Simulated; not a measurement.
The starting structures come from a database of crystals and need not be the phases stable at ambient conditions.

## Evanescent states of Y$_{2}$ZnSe$_{4}$ (Fd-3m, spinel, not sure to be the ambient phase, 14 atoms a cell, 27.6 Å³ an atom) along the normal of (111)

Level of theory: r2SCAN (plane waves, PAW).

The gap is the functional's own, uncorrected, and κ follows it; spin-orbit coupling is left out.

Energies count from the valence-band top; κ is the least over a 6×6 mesh across the current.

```csv
E (eV),κ (1/Å),where
0.03,0.033,Γ
0.07,0.055,Γ
0.12,0.069,Γ
0.17,?,Γ
0.23,?,Γ
0.28,?,Γ
0.33,?,Γ
0.38,?,Γ
0.42,?,Γ
0.47,?,Γ
0.53,?,Γ
0.57,0.073,Γ
0.62,0.059,Γ
0.68,0.035,Γ
```

Q: Complete the blanks.

A: 
- 0.17, κ (1/Å): 0.080
- 0.23, κ (1/Å): 0.087
- 0.28, κ (1/Å): 0.092
- 0.33, κ (1/Å): 0.095
- 0.38, κ (1/Å): 0.095
- 0.42, κ (1/Å): 0.094
- 0.47, κ (1/Å): 0.090
- 0.53, κ (1/Å): 0.083
